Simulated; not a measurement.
Model: Si(111) 1x1 surface, 6 top atoms, 3 bilayers, bottom bilayer H-capped and fixed, every top atom capped by Br; cell 11.5 x 6.6 Å; about 7 Å thick over the host's atoms, 18 atoms held. The numbers are results of PBE-D3(BJ) (plane waves to 420 eV, PAW), not measurements. Sampling: 1x2x1 k points. Some slab states were started with spin and the others were run without it. No spin-orbit coupling. A thicker slab, a larger cell or a denser mesh can move such energies by a tenth of an eV or more. All energies are electronic energies at 0 K, without vibrations. Each state was relaxed from one prepared geometry.

One CH3 a cell is brought to Si(111):Br. Relaxed result near the molecule:

```csv
atom,x (Å),y (Å),z (Å)
Br(30),3.883,0.048,11.743
Br(31),5.546,3.730,13.052
Br(46),7.645,0.013,11.714
C(d0),6.316,2.287,14.124
H(d1),6.134,2.531,15.173
H(d2),5.815,1.362,13.833
H(d3),7.384,2.247,13.898
```

### Question
What has the CH3 done to the surface, what is the energy of this state against the free CH3 and the slab before, and how much of it is dispersion?

### Answer
It has pulled Br(31) off its Si atom and formed CH3Br, which stays near the surface and leaves a Si atom without its cap. The energy is -0.26 eV (negative: downhill), that of Br abstraction and not of simple adsorption; the D3 term gives -0.12 eV of it, the free CH3 being spin-polarised. New bond: Br(31)-C(d0) 1.96 Å, within the CH3Br.
